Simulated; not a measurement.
Take ScAl in the CsCl type structure (space group Pm-3m, No. 221; a cell from a computed database, its experimental status unchecked; relaxed with 0.1 eV smearing) as the base.

```yaml
crystal:
  lattice:
    - [3.34583, 0.00000, 0.00000]
    - [0.00000, 3.34583, 0.00000]
    - [0.00000, 0.00000, 3.34583]
  atoms:
    - { symbol: Sc, position: [0.50000, 0.50000, 0.50000] }
    - { symbol: Al, position: [0.00000, 0.00000, 0.00000] }
```

Cartesian axes are those of the cell as printed.

Calculations: plane-wave PAW DFT at the PBEsol level (unnamed code 420 eV), scalar-relativistic without spin-orbit coupling.

For the base:

The shortest interatomic distance comes out as 2.898 Å and the pressure is 0.0 GPa.

Modification: uniaxial strain ε_xx = +1.80 %, all other strain components held at zero; the atoms relax in the strained cell.

**Question.** Predict the new energy relative to the base.

**Answer.** The energy grows by 1.8 meV/atom.

**Question.** Estimate the effect on the pressure.

**Answer.** The pressure (mean of the normal stresses, compression positive) goes from zero to -1.4 GPa.

Stability against distortions was not tested. The final runs are not spin-polarised.
